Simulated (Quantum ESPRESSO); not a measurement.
**Quick settings and what they miss: BaNbNO2 (P4/mmm, 5 atoms in the cell)**

Self-consistent single point.

```
CELL_PARAMETERS angstrom
      4.14899     0.00000     0.00000
      0.00000     4.14899     0.00000
      0.00000     0.00000     4.13128
ATOMIC_POSITIONS crystal
  Ba 0.00000 0.00000 0.00000
  Nb 0.50000 0.50000 0.50000
  N  0.50000 0.50000 0.00000
  O  0.00000 0.50000 0.50000
  O  0.50000 0.00000 0.50000
```

Method of the run: LDA (PZ), GBRV 1.5 ultrasoft (LDA) pseudopotentials (plane waves; Quantum ESPRESSO).

Base settings: ecutwfc = 40 Ry; ecutrho = 320 Ry; occupations = smearing; smearing = mp; degauss = 0.0099958 Ry; K_POINTS = automatic 6 6 6 0 0 0; conv_thr = 1e-10 Ry; mixing_beta = 0.7.

Tight run (finer mesh or higher cutoff; not a proven limit): ecutwfc: 40 Ry → 56 Ry; ecutrho: 320 Ry → 448 Ry; conv_thr: 1e-10 Ry → 7.3e-11 Ry; K_POINTS: automatic 6 6 6 0 0 0 → automatic 9 9 9 0 0 0. It gave Fermi level (on the code's own zero) 11.52 eV; pressure -10.42 GPa.

Quick runs, as changes from the base:
- A: the base itself
- B: ecutwfc: 40 Ry → 28 Ry; ecutrho: 320 Ry → 224 Ry; K_POINTS: automatic 6 6 6 0 0 0 → automatic 8 8 8 0 0 0
- C: degauss: 0.0099958 Ry → 0.036749 Ry; K_POINTS: automatic 6 6 6 0 0 0 → automatic 4 4 4 0 0 0
- D: ecutwfc: 40 Ry → 20 Ry; ecutrho: 320 Ry → 160 Ry; degauss: 0.0099958 Ry → 0.0147 Ry; K_POINTS: automatic 6 6 6 0 0 0 → automatic 8 8 8 1 1 1
- E: ecutwfc: 40 Ry → 24 Ry; ecutrho: 320 Ry → 192 Ry; conv_thr: 1e-10 Ry → 7.3e-06 Ry; K_POINTS: automatic 6 6 6 0 0 0 → automatic 6 6 6 1 1 1
- F: ecutwfc: 40 Ry → 28 Ry; ecutrho: 320 Ry → 224 Ry; degauss: 0.0099958 Ry → 0.0147 Ry; K_POINTS: automatic 6 6 6 0 0 0 → automatic 4 4 4 1 1 1

Energies are extrapolated to zero smearing width, which holds to low order in the width alone (under cold and Methfessel-Paxton smearing the free energy itself is taken).

Dashes: pressure of E, not trusted under this conv_thr with d or f elements; time of E, F, under 30 s.

The count of work is k-points × plane waves × bands × iterations; it is no time. Core times come from one kind of shared machine and are given to one figure; runs under 30 s give none.

The starting cell comes from a database of computed structures (which also holds hypothetical and non-ambient phases and stackings), without a prior relaxation at this level. Its lattice was rescaled by a random factor within 2.5 % of one. Spin polarisation is off. In the base run, with a pressure of about -10 GPa the cell is away from its equilibrium volume at this level.

```
run  energy less tight (meV/atom)  pressure less tight (GPa)  count of work / tight  core time / tight (rough)
---  ----------------------------  -------------------------  ---------------------  -------------------------
A                             8.4                       0.02                   0.35                        0.5
B                           160.7                     -10.91                   0.36                        0.4
C                            19.9                      -0.21                   0.17                        0.4
D                          1683.9                     -65.14                   0.13                        0.2
E                           546.2                          –                  0.048                          –
F                           151.8                     -10.78                  0.028                          –
```

Among the runs at the tight run's level, the energy misses run from 8.4 to 1683.9 meV/atom.
